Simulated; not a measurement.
Consider PbTe in the rock salt structure (space group Fm-3m, No. 225).

```
PbTe
1.0
    0.00000     3.28473     3.28473
    3.28473     0.00000     3.28473
    3.28473     3.28473     0.00000
Te Pb
1 1
Direct
  0.50000   0.50000   0.50000
  0.00000   0.00000   0.00000
```

Cartesian axes are those of the cell as printed.

All numbers come from PBE (plane waves to 420 eV, PAW, scalar-relativistic without spin-orbit coupling).

Before the change:

Band gap: 0.83 eV

Modification: biaxial strain +1.25 %, plane normal [111], relaxed out of plane (Cartesian); in-plane vectors clamped, the third vector and the atoms free.

Question: What does the calculation give for the energy relative to the base after the change?

Answer: The energy increases by 1.9 meV/atom.

Question: How does this affect the band gap?

Answer: The band gap decreases by 0.13 eV, from 0.83 eV to 0.70 eV.

Spin-orbit coupling, missing from the scalar runs, can matter with Pb and Te. Whether these cells are dynamically stable was not tested.

The program is a first-principles code.
